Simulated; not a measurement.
The parent structure is BeS in the zinc blende structure (space group F-43m, No. 216; a = 4.876 Å).

Structures relaxed with DFT with PBE, PAW potentials and a 420 eV plane-wave cutoff, without spin-orbit coupling.

Base:

Simulated powder pattern, Co Kα, λ = 1.79026 Å (kinematic, ideal powder, no thermal factors, no anomalous dispersion; the 10 strongest lines at most, above 2 %, up to 2θ = 90°):

```
2θ (°)  I/Imax (%)    hkl
------  ----------  -----
37.08          100  (111)
43.08           30  (200)
62.56           39  (220)
75.01           33  (311)
78.98          6.2  (222)
```

The change: an isotropic linear strain of +1.41 %, atoms relaxed at fixed cell.

After the change:

Simulated powder pattern, Co Kα, λ = 1.79026 Å (kinematic, ideal powder, no thermal factors, no anomalous dispersion; the 10 strongest lines at most, above 2 %, up to 2θ = 90°):

```json
[
 {"2θ (°)": "36.55", "d (Å)": "2.855", "I/Imax (%)": "100", "hkl": "(111)"},
 {"2θ (°)": "42.45", "d (Å)": "2.472", "I/Imax (%)": "30", "hkl": "(200)"},
 {"2θ (°)": "61.60", "d (Å)": "1.748", "I/Imax (%)": "39", "hkl": "(220)"},
 {"2θ (°)": "73.80", "d (Å)": "1.491", "I/Imax (%)": "33", "hkl": "(311)"},
 {"2θ (°)": "77.67", "d (Å)": "1.427", "I/Imax (%)": "6.1", "hkl": "(222)"}
]
```

The indices refer to the base's conventional cell; one index is shown for lines that coincide.

Whether these cells are dynamically stable was not tested.
